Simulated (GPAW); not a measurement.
Worked example: self-consistent single point of TaN (P-62m, 6 atoms in the cell) in GPAW.

Method of the run: LDA (Perdew-Wang 92), GPAW PAW datasets LDA (gpaw-data 1.0.1) (plane waves; GPAW).

```
CELL_PARAMETERS angstrom
      5.19600     0.00000     0.00000
     -2.59800     4.49987     0.00000
      0.00000     0.00000     2.91100
ATOMIC_POSITIONS crystal
  Ta 0.33333 0.66667 0.50000
  Ta 0.66667 0.33333 0.50000
  Ta 0.00000 0.00000 0.00000
  N  0.39285 0.00000 0.00000
  N  0.60715 0.60715 0.00000
  N  0.00000 0.39285 0.00000
```

Reference input (self-consistent single point, DFT LDA (Perdew-Wang 92), plane waves, GPAW PAW datasets LDA (gpaw-data 1.0.1)): mode = pw; ecut = 950 eV; xc = LDA; kpts = 5 5 8; mesh shift (steps) = 0.5 0.5 0.5; occupations.name = methfessel-paxton; occupations.width = 0.1 eV; occupations.order = 0; nbands = -10; convergence.forces = 0.001 eV/Å; symmetry.symmorphic = false; symmetry.tolerance = 0.0005. This run's input differs from it in these lines:

```diff
@@ -17,3 +17,3 @@
 
-calc = GPAW(mode=PW(950),
+calc = GPAW(mode=PW(475),
             xc='LDA',
```

The program printed (abridged):

```
     iter     time        total  log10-change:
                         energy   eigst   dens  force
iter:   1 --:--:--   -71.299999
iter:   2 --:--:--   -69.837040   -0.97  -0.98
iter:   3 --:--:--   -66.222688   -0.11  -1.04
iter:   4 --:--:--   -66.326953   -0.62  -1.42
iter:   5 --:--:--   -66.358740   -1.50  -1.58
iter:   6 --:--:--   -66.433217   -0.99  -1.77
iter:   7 --:--:--   -66.355544   -2.11  -1.88
iter:   8 --:--:--   -66.287397   -2.77  -2.01
iter:   9 --:--:--   -66.265351   -2.79  -2.25
iter:  10 --:--:--   -66.251800   -2.10  -2.39
iter:  11 --:--:--   -66.251796c  -3.09  -3.04
iter:  12 --:--:--   -66.252263c  -3.67  -3.15
   [... lines left out ...]
iter:  14 --:--:--   -66.252043c  -5.28  -2.95
iter:  15 --:--:--   -66.251825c  -5.02  -3.03
iter:  16 --:--:--   -66.252132c  -4.95  -3.12
iter:  17 --:--:--   -66.251575c  -3.72  -3.05
iter:  18 --:--:--   -66.251559c  -4.63  -3.48
iter:  19 --:--:--   -66.251527c  -5.37  -3.59
iter:  20 --:--:--   -66.251531c  -5.99  -4.06c
iter:  21 --:--:--   -66.251529c  -5.82  -3.93
iter:  22 --:--:--   -66.251525c  -6.78  -4.20c
iter:  23 --:--:--   -66.251524c  -6.81  -4.34c
iter:  24 --:--:--   -66.251524c  -7.85c -4.59c
iter:  25 --:--:--   -66.251524c  -8.20c -4.63c -2.94
iter:  26 --:--:--   -66.251523c  -8.58c -4.66c -3.03c
Converged after 26 iterations.

Dipole moment: (-0.000010, -0.000000, -0.000000) |e|*Ang

Energy contributions relative to reference atoms: (reference = -1276179.582076)

Kinetic:        +33.371434
Potential:      -36.825098
External:        +0.000000
XC:             -61.890323
Entropy (-ST):   -0.004388
Local:           -0.905343
SIC:             +0.000000
--------------------------
Free energy:    -66.253718
Extrapolated:   -66.251523

Showing only first 2 kpts
 Kpt  Band  Eigenvalues  Occupancy
  0    25     11.47881    2.00000
  0    26     12.46145    2.00000
  0    27     13.04894    2.00000
  0    28     14.42661    0.00000

  1    25     11.83443    2.00000
  1    26     11.91234    2.00000
  1    27     13.24106    1.99999
  1    28     15.00850    0.00000

Fermi level: 13.55432

No gap
   [... lines left out ...]
  0 Ta    0.00000   -0.00000    0.00000
  1 Ta    0.00000    0.00000    0.00000
  2 Ta    0.00000    0.00000    0.00000
  3 N    -0.05495   -0.00000    0.00000
  4 N     0.02747    0.04759    0.00000
  5 N     0.02747   -0.04759    0.00000

Stress tensor:
     0.202800    -0.000000     0.000000
    -0.000000     0.202800     0.000000
     0.000000     0.000000     0.209013
Stress (GPa, Voigt): [32.4922 32.4922 33.4875  0.      0.     -0.    ]
```

The run converged in 26 iterations. GPAW prints stress with tension positive. The stress is far from converged at 475 eV: the reference run at 950 eV gives 10.7 GPa in the plane and 12.0 GPa along c, so most of the tension printed here comes from the low cutoff. Against the reference run the free energy goes up by 437 meV/atom and the largest force goes from 0.068 to 0.055 eV/Å.

The starting cell comes from a database of published, mostly measured structures (it also holds non-ambient and calculated ones), without a prior relaxation at this level. Spin polarisation is off.

Cost on one core of a shared machine: roughly 2 min.
